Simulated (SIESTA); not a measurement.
**Several settings converged on AuZn (P4mm, 2 atoms in the cell)**

```
CELL_PARAMETERS angstrom
      3.14055     0.00000     0.00000
      0.00000     3.14055     0.00000
      0.00000     0.00000     3.14055
ATOMIC_POSITIONS crystal
  Zn 0.50000 0.50000 0.51592
  Au 0.00000 0.00000 0.00000
```

Base method: GGA PBE, numerical atomic orbitals TZP, PseudoDojo PBE standard norm-conserving potentials (rewritten from UPF to PSML) run with SIESTA 5.4.2.

Base settings: XC.functional = GGA; XC.authors = PBE; potentials = PseudoDojo PBE standard; PAO.BasisSize = TZP; PAO.EnergyShift = 0.01 Ry; MeshCutoff = 300 Ry; kgrid.MonkhorstPack = 5 5 5; OccupationFunction = FD; ElectronicTemperature = 1160.45 K; MaxSCFIterations = 150.

**The k-point mesh at a smearing width of 0.02 eV**

In this ladder: ElectronicTemperature = 232.09 K.

Only quantities that move along the ladder and can be compared are tabulated.

| kgrid.MonkhorstPack | free energy less the last step's (meV/atom) | pressure (GPa) | largest difference of a force vector from the last step's (eV/Å) |
|---|---|---|---|
| 4 4 4 | 10.68 | -3.27 | 0.036 |
| 5 5 5 | -4.84 | -1.47 | 0.002 |
| 7 7 7 | -6.99 | -2.45 | 0.000 |
| 9 9 9 | 6.12 | -1.80 | 0.000 |
| 14 14 14 | 2.44 | -2.20 | 0.000 |
| 20 20 20 | 0.83 | -2.22 | 0.000 |
| 25 25 25 | 0.00 | -2.17 | 0.000 |

Coarsest kgrid.MonkhorstPack that holds the free energy within 2 meV/atom of the last step, with all finer ones: 20 20 20; the step before is off by 2.4 meV/atom.

Coarsest kgrid.MonkhorstPack that holds the forces within 0.02 eV/Å of the last step, with all finer ones: 5 5 5; the step before is off by 0.036 eV/Å.

Coarsest kgrid.MonkhorstPack that holds the pressure within 1 GPa of the last step, with all finer ones: 5 5 5; the step before is off by 1.1 GPa.

**The width of Fermi-Dirac smearing**

In this ladder: kgrid.MonkhorstPack = 8 8 8.

Narrow widths need finer meshes than wide ones, so the last steps can hold mesh noise.

Only quantities that move along the ladder and can be compared are tabulated; pressure and forces are left out, as mesh noise rules them at narrow widths.

| ElectronicTemperature | free energy less the last step's (meV/atom) |
|---|---|
| 11604.5 K | -437.32 |
| 5802.26 K | -92.20 |
| 3481.36 K | -30.17 |
| 2320.9 K | -11.39 |
| 1160.45 K | 0.00 |

Widest ElectronicTemperature that holds the free energy within 5 meV/atom: not settled: the last two steps still differ by 11 meV/atom, over half the tolerance, so the ladder does not show it.

**The SCF threshold**

In this ladder: SCF.DM.Tolerance = default; SCF.DM.Converge = false; SCF.H.Converge = false; SCF.FreeE.Converge = true.

The mesh stays at the base's, so the ladder's end is converged at best in this setting alone.

Only quantities that move along the ladder and can be compared are tabulated.

| SCF.FreeE.Tolerance | free energy less the last step's (meV/atom) | pressure (GPa) |
|---|---|---|
| 1.0E-01 eV | 3.77 | -1.11 |
| 1.0E-02 eV | 3.77 | -1.11 |
| 1.0E-03 eV | 0.00 | -1.48 |
| 1.0E-04 eV | 0.00 | -1.48 |
| 1.0E-05 eV | 0.00 | -1.48 |
| 1.0E-07 eV | 0.00 | -1.47 |
| 1.0E-10 eV | 0.00 | -1.47 |
| 1.0E-12 eV | 0.00 | -1.47 |

Coarsest SCF.FreeE.Tolerance that holds the free energy within 0.5 meV/atom of the last step, with all finer ones: 1.0E-03 eV; the step before is off by 3.8 meV/atom.

Coarsest SCF.FreeE.Tolerance that holds the pressure within 0.05 GPa of the last step, with all finer ones: 1.0E-03 eV; the step before is off by 0.36 GPa.

Two neighbours can agree and both be off: 1.0E-01 eV and 1.0E-02 eV differ by 0.00 meV/atom in the free energy, yet lie about 3.8 meV/atom from the last step.

On the base run: the starting cell has typed, rounded lattice constants, without a prior relaxation at this level. Its lattice was rescaled by up to half a per cent. One atom was moved a little off its site on purpose. Values carry the incompleteness of an atom-centred basis. Without a gap this mesh is coarse (it stands for a supercell whose shortest vector is 16 Å).

Left out of this page: 2 runs of the series outside the window shown, repeating another row's setting, or not comparable.
